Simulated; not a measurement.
A 64-atom cell of S on the N site in rock-salt TiN, charge 0, off equilibrium (a step of a relaxation). These are PBE, PAW (plane waves to 420 eV) values and carry that method's errors. 4×4×4 shifted k-points, no spin polarisation. The relaxation began from host sites. No random moves were made, so the site's symmetry is held.

```
64
Lattice="8.494 0.000 0.000 0.000 8.494 0.000 0.000 0.000 8.494" Properties=species:S:1:pos:R:3 pbc="T T T"
Ti     0.000     0.000     0.000
Ti     0.000     2.123     2.123
Ti     2.123     0.000     2.123
Ti     2.123     2.123     0.000
S      0.000     0.000     2.123
N      0.000     2.123     0.000
N      2.123     0.000     0.000
N      2.123     2.123     2.123
Ti     0.000     0.000     4.247
Ti     0.000     2.123     6.370
Ti     2.123     0.000     6.370
Ti     2.123     2.123     4.247
N      0.000     0.000     6.370
N      0.000     2.123     4.247
N      2.123     0.000     4.247
N      2.123     2.123     6.370
Ti     0.000     4.247     0.000
Ti     0.000     6.370     2.123
Ti     2.123     4.247     2.123
Ti     2.123     6.370     0.000
N      0.000     4.247     2.123
N      0.000     6.370     0.000
N      2.123     4.247     0.000
N      2.123     6.370     2.123
Ti     0.000     4.247     4.247
Ti     0.000     6.370     6.370
Ti     2.123     4.247     6.370
Ti     2.123     6.370     4.247
N      0.000     4.247     6.370
N      0.000     6.370     4.247
N      2.123     4.247     4.247
N      2.123     6.370     6.370
Ti     4.247     0.000     0.000
Ti     4.247     2.123     2.123
Ti     6.370     0.000     2.123
Ti     6.370     2.123     0.000
N      4.247     0.000     2.123
N      4.247     2.123     0.000
N      6.370     0.000     0.000
N      6.370     2.123     2.123
Ti     4.247     0.000     4.247
Ti     4.247     2.123     6.370
Ti     6.370     0.000     6.370
Ti     6.370     2.123     4.247
N      4.247     0.000     6.370
N      4.247     2.123     4.247
N      6.370     0.000     4.247
N      6.370     2.123     6.370
Ti     4.247     4.247     0.000
Ti     4.247     6.370     2.123
Ti     6.370     4.247     2.123
Ti     6.370     6.370     0.000
N      4.247     4.247     2.123
N      4.247     6.370     0.000
N      6.370     4.247     0.000
N      6.370     6.370     2.123
Ti     4.247     4.247     4.247
Ti     4.247     6.370     6.370
Ti     6.370     4.247     6.370
Ti     6.370     6.370     4.247
N      4.247     4.247     6.370
N      4.247     6.370     4.247
N      6.370     4.247     4.247
N      6.370     6.370     6.370
```

Question: Which atoms (counted from 1) feel the largest forces, and how much energy is released by the end of this relaxation?

Answer: 
```json
[
 {"atom": "Ti1", "Fx": "0.00", "Fy": "0.00", "Fz": "-2.87", "size (eV/Å)": "2.87"},
 {"atom": "Ti2", "Fx": "0.00", "Fy": "2.87", "Fz": "0.00", "size (eV/Å)": "2.87"},
 {"atom": "Ti3", "Fx": "2.87", "Fy": "0.00", "Fz": "0.00", "size (eV/Å)": "2.87"},
 {"atom": "Ti9", "Fx": "0.00", "Fy": "0.00", "Fz": "2.87", "size (eV/Å)": "2.87"},
 {"atom": "Ti18", "Fx": "0.00", "Fy": "-2.87", "Fz": "0.00", "size (eV/Å)": "2.87"},
 {"atom": "Ti35", "Fx": "-2.87", "Fy": "0.00", "Fz": "0.00", "size (eV/Å)": "2.87"}
]
```
Relaxation lowers the energy by 1.72 eV.
